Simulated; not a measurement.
**B: P = 0.7 GPa**

Base system: B in a hypothetical cell built from a structure prototype, not boron's ordinary icosahedral, semiconducting form (space group Cmce, No. 64; a = 2.938 Å, b = 5.324 Å, c = 3.264 Å).

The change: cell and atoms relaxed at P = 0.7 GPa.

Method: plane-wave PAW DFT at the PBE level (unnamed code 420 eV), without spin-orbit coupling. Settings: 13×13×10 k-points, 0.05 eV Fermi–Dirac smearing.

```json
[
 {"quantity": "volume per atom", "base": "6.38 Å³", "changed": "6.36 Å³", "shift": "-0.02 Å³"},
 {"quantity": "density", "base": "2.81 g/cm³", "changed": "2.82 g/cm³", "shift": "+0.01 g/cm³"},
 {"quantity": "shortest interatomic distance", "base": "1.762 Å", "changed": "1.760 Å", "shift": "-0.001 Å"},
 {"quantity": "band gap", "base": "zero", "changed": "zero", "shift": "–"}
]
```

Each relaxation kept the symmetry of its starting cell; stability was not tested.
